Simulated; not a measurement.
A structure of WTe2 on WTe2 (WTe2 trigonal-prismatic (1H), a metastable form; facing Te atop Te, which symmetry holds and which is mostly a maximum against sliding) off equilibrium:

```xyz
6
Lattice="3.5102 0.0000 0.0000 -1.7551 3.0399 0.0000 0.0000 0.0000 28.3400" Properties=species:S:1:pos:R:3 pbc="T T T"
Te     1.7551     1.0133     9.0000
W      0.0000     2.0266    10.8100
Te     1.7551     1.0133    12.6200
Te     1.7551     1.0133    15.7200
W      0.0000     2.0266    17.5300
Te     1.7551     1.0133    19.3400
```

Method: PBE+D3(BJ) (plane waves to 420 eV, PAW). Spin–orbit coupling is left out. Its k-point mesh 9×9×1, Fermi–Dirac width 0.01 eV. A dipole correction is on.

### Question
What forces act on the atoms (eV/Å, in the order given)?

### Answer
```csv
atom,Fx,Fy,Fz
Te1,0.000,0.000,-0.212
W2,0.000,0.000,-0.236
Te3,0.000,0.000,-1.285
Te4,0.000,0.000,1.285
W5,0.000,0.000,0.236
Te6,0.000,0.000,0.213
```
